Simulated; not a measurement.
We consider cubic perovskite RbCdF₃, described by r²SCAN (plane waves, PAW).

Numerical settings: plane-wave cutoff 560 eV, 8×8×8 k mesh, Fermi–Dirac smearing 0.01 eV, scalar-relativistic PAW data made under PBE.

A third-order Birch–Murnaghan fit to the energies gives V0 = 17.215 Å³/atom, B0 = 65.8 GPa, B′ = 4.9.

```csv
V (Å³/atom),P (GPa)
16.183,4.73
16.528,?
16.872,1.39
17.216,0.00
17.560,?
17.905,-2.35
18.249,-3.33
```

Question: Estimate the withheld pressures from this fit; the answers are the runs' own values.

Answer: 
- 16.528, P (GPa): 2.96
- 17.560, P (GPa): -1.25

The formula P = (3/2) B0 (x^(7/3) − x^(5/3)) [1 + (3/4)(B′ − 4)(x^(2/3) − 1)] with x = V0/V meets the computed pressures within 0.01 GPa when these rounded values are put in.

Note: the relaxation could not lower the start's symmetry, so the cell can be a saddle point above a distorted one.

Computed values are for the static lattice.

Cost on a shared machine: about 110 core-seconds (a rough figure).

The program is a quantum-chemistry and plane-wave code.
